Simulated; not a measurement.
**Step by step: energy of Ga6Ir6O18 over a Ga-rich and an Ir-rich mixed oxide**

Consider the energy of Ga6Ir6O18 over a Ga-rich and an Ir-rich mixed oxide, Ga5IrO9 and GaIr5O9. These aren't the pure end members Ga2O3 and Ir2O3, so the value isn't the full mixing energy. Each composition is a corundum-type cell with one arrangement of Ga and Ir on the metal sites. Reaction: 1/6 Ga5IrO9 (P-3) + 1/6 GaIr5O9 (P3) → GaIrO3 (P3). Negative: the products are lower in energy. The value is per atom of the right-hand side.

GaIrO3 (P3), 30 atoms in the cell; this is a cell whose start was taken from, or built on, an entry of a structure database, and that this text hasn't matched to a measured one; spin state with PBE: run without spin. Conventional cell: a = 5.174 Å, b = 5.174 Å, c = 13.896 Å, α = 90.00°, β = 90.00°, γ = 120.00°.

Ga5IrO9 (P-3), 30 atoms in the cell; this is a cell whose start was taken from, or built on, an entry of a structure database, and that this text hasn't matched to a measured one; spin state with PBE: run without spin. Conventional cell: a = b = 5.105 Å, c = 13.700 Å, α = β = 90.00°, γ = 120.00°.

GaIr5O9 (P3), 30 atoms in the cell; this is a cell whose start was taken from, or built on, an entry of a structure database, and that this text hasn't matched to a measured one; spin state with PBE: run without spin. Conventional cell: a = 5.241 Å, b = 5.241 Å, c = 13.982 Å, α = 90.00°, β = 90.00°, γ = 120.00°.

The program with PAW potentials; structures come from PBE relaxations, nuclei static, no net charge. The program runs with its default PAW set. Other levels take these structures. The lattices are those relaxed with PBE, so at other levels the solids can be strained. Larger cells are relaxed from a start prepared with the learned potential CHGNet, on a coarser mesh till forces fall under 0.03 eV/Å, which some starts already meet. A dispersion term (D3(BJ), or D4 for r2SCAN) was computed beside these levels and is taken off wherever the name lacks it. The PAW files were made for PBE and serve at the other functionals too. Space groups of crystals are read within 0.01 Å. The runs are scalar-relativistic, without spin-orbit coupling. The d electrons get no Hubbard U.

Total energies of the cells in eV, at zero smearing width. They compare only within one column; the weights balance every element.

| cell | atoms | weight | r2SCAN |
|---|---|---|---|
| GaIrO3 (P3) | 30 | +2 | -104658.85533 |
| Ga5IrO9 (P-3) | 30 | −1 | -72041.15095 |
| GaIr5O9 (P3) | 30 | −1 | -137277.35925 |

r2SCAN: 2 × (-104658.85533) − (-72041.15095) − (-137277.35925) = 0.800 eV; dividing by 60 atoms gives 13 meV/atom.
